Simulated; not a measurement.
Al_O in corundum (start: the O site; 120-site cell, 2×2×2 Γ-centred sampling). All values below come from PBE, PAW (plane waves to 420 eV). Total energies of the localised charge states, counted from that of charge +4, and their image corrections (point charge with alignment); the host's valence-band maximum lies at 7.358 eV on the cells' energy zero and its gap is 5.85 eV.

```json
[
 {"charge": "+4", "moment (μB)": "1.0", "E − E(first) (eV)": "0.000", "correction (eV)": "2.804"},
 {"charge": "+3", "moment (μB)": "not spin-polarised", "E − E(first) (eV)": "9.771", "correction (eV)": "1.605"},
 {"charge": "+2", "moment (μB)": "1.0", "E − E(first) (eV)": "22.447", "correction (eV)": "0.727"},
 {"charge": "+1", "moment (μB)": "not spin-polarised", "E − E(first) (eV)": "34.718", "correction (eV)": "0.211"},
 {"charge": "0", "moment (μB)": "1.0", "E − E(first) (eV)": "47.430", "correction (eV)": "0.000"}
]
```

Task: Derive the transition levels above the valence-band maximum and say which of them are thermodynamic.

Result: A level is the Fermi energy at which two charges have equal formation energy: ε(q/q′) = [E(q′) + corr(q′) − E(q) − corr(q)] / (q − q′) − E_VBM.
ε(+4/+3) = [(9.771 + 1.605) − (0.000 + 2.804)] / 1 − 7.358 = 1.21 eV
ε(+3/+2) = [(22.447 + 0.727) − (9.771 + 1.605)] / 1 − 7.358 = 4.44 eV
ε(+2/+1) = [(34.718 + 0.211) − (22.447 + 0.727)] / 1 − 7.358 = 4.40 eV
ε(+1/0) = [(47.430 + 0.000) − (34.718 + 0.211)] / 1 − 7.358 = 5.14 eV
On these numbers charge +2 lies just above the lower envelope where its neighbours cross, so the level that counts is ε(+3/+1) = [(34.718 + 0.211) − (9.771 + 1.605)] / 2 − 7.358 = 4.42 eV.
Thermodynamic levels at least 0.1 eV inside the gap: (+4/+3) at 1.21 eV; (+3/+1) at 4.42 eV; (+1/0) at 5.14 eV. Corrections reach 2.80 eV, so the outer levels may be off by several tenths of an eV. The levels on either side of charge +2 (4.44 and 4.40 eV) are too close for such corrections to settle whether it has a narrow stable range. Only the charges listed were compared, each from one starting moment. The geometries come from one start. Flagged in the runs: a host whose relaxation on this sampling wasn't shown to rest.
